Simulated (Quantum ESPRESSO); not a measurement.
Quantum ESPRESSO run on W₉C₄ (R32, 26 atoms in the cell): self-consistent single point

Method: LDA (PZ), GBRV 1.5 ultrasoft (LDA) pseudopotentials (plane waves; Quantum ESPRESSO).

Input as run:

```fortran
&control
   calculation = 'scf'
   outdir = './work'
   pseudo_dir = './'
   tprnfor = .true.
   tstress = .true.
/
&system
   ibrav = 5
   A = 7.076950398
   cosAB = 0.18450478469
   nat = 26
   ntyp = 2
   ecutwfc = 40
   ecutrho = 320
   occupations = 'smearing'
   smearing = 'gaussian'
   degauss = 0.019992
/
&electrons
   conv_thr = 1.0d-10
   mixing_beta = 0.4
/
ATOMIC_SPECIES
W    183.8400  w_lda_v1.2.uspp.F.UPF
C     12.0110  c_lda_v1.2.uspp.F.UPF
ATOMIC_POSITIONS crystal
W     0.804700000    0.803280000    0.136740000
W     0.136740000    0.804700000    0.803280000
W     0.803280000    0.136740000    0.804700000
W     0.863260000    0.196720000    0.195300000
W     0.196720000    0.195300000    0.863260000
W     0.195300000    0.863260000    0.196720000
W     0.142760000    0.463940000    0.143700000
W     0.143700000    0.142760000    0.463940000
W     0.463940000    0.143700000    0.142760000
W     0.856300000    0.536060000    0.857240000
W     0.536060000    0.857240000    0.856300000
W     0.857240000    0.856300000    0.536060000
W     0.473270000    0.474960000    0.805940000
W     0.805940000    0.473270000    0.474960000
W     0.474960000    0.805940000    0.473270000
W     0.194060000    0.525040000    0.526730000
W     0.525040000    0.526730000    0.194060000
W     0.526730000    0.194060000    0.525040000
C     0.500000000    0.834325000    0.165675000
C     0.165675000    0.500000000    0.834325000
C     0.834325000    0.165675000    0.500000000
C     0.667720000    0.332280000    0.000000000
C     0.000000000    0.667720000    0.332280000
C     0.332280000    0.000000000    0.667720000
C     0.000000000    0.000000000    0.000000000
C     0.500000000    0.500000000    0.500000000
K_POINTS automatic
3 3 3  0 0 0
```

Output (repeated stretches shortened):

```
     G-vector sticks info
     --------------------
     sticks:   dense  smooth     PW     G-vecs:    dense   smooth      PW
     Sum        4479    2235    609               220665    77947   11095

     bravais-lattice index     =            5
     lattice parameter (alat)  =      13.3735  a.u.
     unit-cell volume          =    2282.2316 (a.u.)^3
     number of atoms/cell      =           26
     number of atomic types    =            2
     number of electrons       =       284.00
     number of Kohn-Sham states=          170
     kinetic-energy cutoff     =      40.0000  Ry
     charge density cutoff     =     320.0000  Ry
     scf convergence threshold =      1.0E-10
     mixing beta               =       0.4000
     number of iterations used =            8  plain     mixing
     Exchange-correlation= SLA  PZ   NOGX NOGC
                           (   1   1   0   0   0   0   0)

     crystal axes: (cart. coord. in units of alat)
               a(1) = (   0.638551  -0.368668   0.675527 )
               a(2) = (   0.000000   0.737335   0.675527 )
               a(3) = (  -0.638551  -0.368668   0.675527 )

     reciprocal axes: (cart. coord. in units 2 pi/alat)
               b(1) = (  0.783023 -0.452078  0.493442 )
               b(2) = (  0.000000  0.904157  0.493442 )
               b(3) = ( -0.783023 -0.452078  0.493442 )

     ./w_lda_v1.2.uspp.F.UPF
     Pseudo is Ultrasoft + core correction, Zval = 14.0
     Using radial grid of  923 points,  8 beta functions with:
     Q(r) pseudized with  6 coefficients,  rinner =    1.350   1.350   1.350
                                                       1.350   1.350   1.350
                                                       1.350

     ./c_lda_v1.2.uspp.F.UPF
     Pseudo is Ultrasoft + core correction, Zval =  4.0
     Using radial grid of  721 points,  4 beta functions with:
     Q(r) pseudized with  8 coefficients,  rinner =    1.100   1.100   1.100

     atomic species   valence    mass     pseudopotential
     W                14.00   183.84000     W ( 1.00)
     C                 4.00    12.01100     C ( 1.00)

      6 Sym. Ops. (no inversion) found

   Cartesian axes

     site n.     atom                  positions (alat units)
         1        W      tau(   1) = (   0.4265266   0.2452083   1.1786052  )
         2        W      tau(   2) = (  -0.4256199   0.2467788   1.1786052  )
         3        W      tau(   3) = (  -0.0009067  -0.4919870   1.1786052  )
         4        W      tau(   4) = (   0.4265266  -0.2452083   0.8479753  )
         5        W      tau(   5) = (  -0.4256199  -0.2467788   0.8479753  )
         6        W      tau(   6) = (  -0.0009067   0.4919870   0.8479753  )
   [... 15 lines left out ...]
        22        C      tau(  22) = (   0.4263734  -0.0011650   0.6755268  )
        23        C      tau(  23) = (  -0.2121778   0.3698327   0.6755268  )
        24        C      tau(  24) = (  -0.2141956  -0.3686677   0.6755268  )
        25        C      tau(  25) = (   0.0000000   0.0000000   0.0000000  )
        26        C      tau(  26) = (   0.0000000  -0.0000000   1.0132903  )

     number of k points=     6  Gaussian smearing, width (Ry)=  0.0200
                       cart. coord. in units 2pi/alat
        k(    1) = (   0.0000000   0.0000000   0.0000000), wk =   0.0740741
        k(    2) = (  -0.2610075  -0.1506928   0.1644807), wk =   0.4444444
        k(    3) = (  -0.2610075   0.1506928   0.3289613), wk =   0.4444444
        k(    4) = (   0.2610075   0.4520783   0.0000000), wk =   0.4444444
        k(    5) = (   0.0000000   0.0000000   0.4934420), wk =   0.1481481
        k(    6) = (   0.5220151   0.3013855   0.1644807), wk =   0.4444444

     Dense  grid:   220665 G-vectors     FFT dimensions: (  80,  80,  80)

     Smooth grid:    77947 G-vectors     FFT dimensions: (  54,  54,  54)

     Initial potential from superposition of free atoms

     starting charge     282.1948, renormalised to     284.0000

     negative rho (up, down):  1.097E+00 0.000E+00

     Self-consistent Calculation

     iteration #  1     ecut=    40.00 Ry     beta= 0.40
     Davidson diagonalization with overlap
     ethr =  1.00E-02,  avg # of iterations =  2.0

     negative rho (up, down):  1.110E+00 0.000E+00

     total energy              =   -2957.11618756 Ry
     estimated scf accuracy    <       5.09867658 Ry

     iteration #  2     ecut=    40.00 Ry     beta= 0.40
     Davidson diagonalization with overlap
     ethr =  1.80E-03,  avg # of iterations =  3.2

     negative rho (up, down):  1.126E+00 0.000E+00

     total energy              =   -2958.37874229 Ry
     estimated scf accuracy    <       0.46856435 Ry

     iteration #  3     ecut=    40.00 Ry     beta= 0.40
     Davidson diagonalization with overlap
     ethr =  1.65E-04,  avg # of iterations =  3.2

     negative rho (up, down):  1.131E+00 0.000E+00

     total energy              =   -2958.41008066 Ry
     estimated scf accuracy    <       0.39207763 Ry

   [... 11 blocks of this kind left out ...]

     iteration # 15     ecut=    40.00 Ry     beta= 0.40
     Davidson diagonalization with overlap
     ethr =  6.81E-13,  avg # of iterations =  2.2

     negative rho (up, down):  1.153E+00 0.000E+00

     total energy              =   -2958.46852994 Ry
     estimated scf accuracy    <          1.1E-09 Ry

     iteration # 16     ecut=    40.00 Ry     beta= 0.40
     Davidson diagonalization with overlap
     ethr =  3.79E-13,  avg # of iterations =  2.0

     negative rho (up, down):  1.153E+00 0.000E+00

     End of self-consistent calculation

          k = 0.0000 0.0000 0.0000 (  9715 PWs)   bands (ev):

   -53.7674 -53.7437 -53.7437 -53.7416 -53.7324 -53.7324 -53.6950 -53.6673
   -53.6673 -53.6630 -53.6630 -53.6628 -53.5081 -53.5042 -53.4910 -53.4910
   -53.4838 -53.4838 -18.5205 -18.4062 -18.4062 -18.3792 -18.2711 -18.2711
   [... 19 lines left out ...]

          k =-0.2610-0.1507 0.1645 (  9768 PWs)   bands (ev):

   -53.7649 -53.7464 -53.7427 -53.7416 -53.7335 -53.7326 -53.6920 -53.6747
   -53.6672 -53.6630 -53.6629 -53.6580 -53.5082 -53.5051 -53.4915 -53.4890
   -53.4847 -53.4833 -18.4871 -18.4196 -18.4067 -18.3773 -18.3432 -18.2737
   [... 19 lines left out ...]

   [... 4 blocks of this kind left out ...]

     the Fermi energy is    20.7469 ev

!    total energy              =   -2958.46852994 Ry
     estimated scf accuracy    <          5.8E-11 Ry
     smearing contrib. (-TS)   =      -0.03210802 Ry
     internal energy E=F+TS    =   -2958.43642192 Ry

     The total energy is F=E-TS. E is the sum of the following terms:
     one-electron contribution =    -295.20662571 Ry
     hartree contribution      =     313.01660090 Ry
     xc contribution           =    -767.77429332 Ry
     ewald contribution        =   -2208.47210379 Ry

     convergence has been achieved in  16 iterations

     negative rho (up, down):  1.153E+00 0.000E+00

     Forces acting on atoms (cartesian axes, Ry/au):

     atom    1 type  1   force =     0.00061956   -0.00085453    0.00165620
     atom    2 type  1   force =     0.00043026    0.00096382    0.00165620
     atom    3 type  1   force =    -0.00104982   -0.00010930    0.00165620
     atom    4 type  1   force =     0.00061956    0.00085453   -0.00165620
     atom    5 type  1   force =     0.00043026   -0.00096382   -0.00165620
     atom    6 type  1   force =    -0.00104982    0.00010930   -0.00165620
   [... 15 lines left out ...]
     atom   22 type  2   force =    -0.00082634    0.00143127    0.00000000
     atom   23 type  2   force =    -0.00082634   -0.00143127   -0.00000000
     atom   24 type  2   force =     0.00165269    0.00000000    0.00000000
     atom   25 type  2   force =     0.00000000    0.00000000    0.00000000
     atom   26 type  2   force =     0.00000000    0.00000000    0.00000000

     Total force =     0.010243     Total SCF correction =     0.000030

     negative rho (up, down):  1.153E+00 0.000E+00
          total   stress  (Ry/bohr**3)                   (kbar)     P=     -181.07
  -0.00121961  -0.00000000   0.00000000         -179.41       -0.00        0.00
   0.00000000  -0.00121961  -0.00000000            0.00     -179.41       -0.00
   0.00000000  -0.00000000  -0.00125340            0.00       -0.00     -184.38

   JOB DONE.
```

The run converged in 16 iterations.

The starting cell comes from a database of computed structures (which also holds hypothetical and non-ambient phases and stackings), without a prior relaxation at this level. Spin polarisation is off. With a pressure of about -18 GPa the cell is away from its equilibrium volume at this level.

Cost on one core of a shared machine: roughly 10 min.
